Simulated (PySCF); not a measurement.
PySCF 2.14.0, M06-2X/def2-svp, df: Nb(O)(NMe2)2(Me) (C[N](C)[Nb]([CH3])(=[O])[N](C)C), 24 atoms. The geometry is a generated start, not checked to be a minimum at this level.

- task = energy and gradient
- method = m06-2x
- basis = def2-svp
- two-electron scheme = density fitting
- mol.max_memory = 7000 MB
- mf.init_guess = minao (default)
- mf.DIIS = CDIIS (default)
- mf.diis_space = 8 (default)
- mf.conv_tol = 1e-09 (default)
- effective core potentials = those of the basis set, past Kr
- basis functions (reference run) = 218
- grid points (reference run) = 1902376

```xyz
24

Nb     0.0846     0.6588     0.3249
O      0.5064     2.1620     1.0051
N      0.7253    -0.8051     1.4371
C      0.7639    -2.2001     1.0627
C      1.3548    -0.6275     2.7331
H      1.8009    -2.5557     0.9659
H      0.2736    -2.8212     1.8269
H      0.2521    -2.3643     0.1071
H      0.8454    -1.2371     3.4950
H      2.4108    -0.9401     2.7012
H      1.3019     0.4251     3.0233
N     -0.0427     0.8110    -1.6101
C     -0.3446    -0.2805    -2.5126
C      0.2064     2.0244    -2.3671
H     -1.1947    -0.0226    -3.1621
H      0.5136    -0.5114    -3.1658
H     -0.6111    -1.1881    -1.9568
H      1.0292     1.8776    -3.0848
H     -0.6887     2.3152    -2.9347
H      0.4680     2.8311    -1.6789
C     -2.1299     0.6193     0.8756
H     -2.3073     1.1282     1.8281
H     -2.4781    -0.4157     0.9734
H     -2.7397     1.1167     0.1136
```

Yardstick: the run with mf.grids.level = 8, mf.grids.prune = nwchem_prune (default), which is not proven converged either. Single runs; times are not shown.

Settings tried, all else as in the reference:
- mf.grids.level = 6
- mf.grids.level = 3 (default), mf.grids.atom_grid = 99×590
- mf.grids.level = 2
- mf.grids.level = 3 (default)
- mf.grids.level = 3 (default), no pruning
- mf.grids.level = 3 (default), mf.grids.atom_grid = 50×194
- mf.grids.level = 3 (default), mf.grids.atom_grid = 35×110
- mf.grids.level = 3 (default), mf.grids.atom_grid = 75×302
- mf.grids.level = 1
- mf.grids.level = 4
- mf.grids.level = 3 (default), mf.grids.prune = treutler_prune
- mf.grids.level = 0
- mf.grids.level = 5

Question: Sort the settings: which keep to the reference within 10 meV/atom in energy, 100 meV/Å in forces (largest component), and which don't?

Answer: Within it: mf.grids.level = 6; mf.grids.level = 5; mf.grids.level = 4; mf.grids.level = 3 (default), mf.grids.atom_grid = 99×590; mf.grids.level = 3 (default), no pruning; mf.grids.level = 3 (default); mf.grids.level = 2; mf.grids.level = 3 (default), mf.grids.atom_grid = 75×302; mf.grids.level = 3 (default), mf.grids.prune = treutler_prune; mf.grids.level = 1; mf.grids.level = 3 (default), mf.grids.atom_grid = 50×194. Outside: mf.grids.level = 3 (default), mf.grids.atom_grid = 35×110; mf.grids.level = 0.

```csv
setting,grid points,energy against the reference,difference in forces (largest component)
the reference,1902376,—,—
mf.grids.level = 6,1092880,+0.0013 meV/atom,0.74 meV/Å
mf.grids.level = 5,743064,+0.0013 meV/atom,0.89 meV/Å
mf.grids.level = 4,495032,+0.0040 meV/atom,2.5 meV/Å
"mf.grids.level = 3 (default), mf.grids.atom_grid = 99×590",776752,+0.0018 meV/atom,2.6 meV/Å
"mf.grids.level = 3 (default), no pruning",448936,−0.037 meV/atom,10 meV/Å
mf.grids.level = 3 (default),282040,−0.037 meV/atom,10 meV/Å
mf.grids.level = 2,184216,−0.024 meV/atom,14 meV/Å
"mf.grids.level = 3 (default), mf.grids.atom_grid = 75×302",348480,−0.036 meV/atom,14 meV/Å
"mf.grids.level = 3 (default), mf.grids.prune = treutler_prune",244840,+0.076 meV/atom,40 meV/Å
mf.grids.level = 1,86576,−0.94 meV/atom,67 meV/Å
"mf.grids.level = 3 (default), mf.grids.atom_grid = 50×194",158200,+0.78 meV/atom,68 meV/Å
"mf.grids.level = 3 (default), mf.grids.atom_grid = 35×110",69064,+0.28 meV/atom,220 meV/Å
mf.grids.level = 0,20808,−84 meV/atom,1800 meV/Å
```

Total energies are compared; such shifts often cancel in part in energy differences. The gradients leave out the derivatives of the grid weights. No test of the SCF solution's stability was run. The tolerance is a choice made for this comparison.
